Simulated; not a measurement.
## Pressure series in CoAs

Take CoAs (space group Pnma, No. 62; a = 5.2375 Å, b = 3.4276 Å, c = 5.7247 Å; non-magnetic; a cell from a computed database, its experimental status unchecked) as the base.

Cell and atoms are relaxed at each pressure.

The values are results of PBEsol, no spin-orbit coupling, not measurements.

| pressure (GPa) | volume per atom (Å³/atom) |
|---|---|
| -2 | 12.996 |
| -1 | 12.920 |
| 0 | 12.846 |
| 0.3 | ? |
| 0.7 | 12.796 |
| 1.5 | 12.740 |
| 5 | 12.511 |
| 7.5 | 12.361 |
| 10 | 12.221 |

Problem. Fit the third-order Birch–Murnaghan form P(V) = (3B₀/2)[(V₀/V)^(7/3) − (V₀/V)^(5/3)]·[1 + (3/4)(B₀′ − 4)((V₀/V)^(2/3) − 1)] (squares taken in P) to the rows shown and predict the withheld row.

Solution. Least squares on the printed values gives V₀ = 12.846 Å³/atom, B₀ = 177 GPa, B₀′ = 4.9; this predicts 12.824 Å³/atom, and the run gives 12.825 Å³/atom, in agreement.

Load acts through the strain it causes; cell and atoms are relaxed under it. Whether these cells are dynamically stable was not tested. No other phases were tried under pressure. Seeded moments were not kept for the base. The final runs are not spin-polarised.
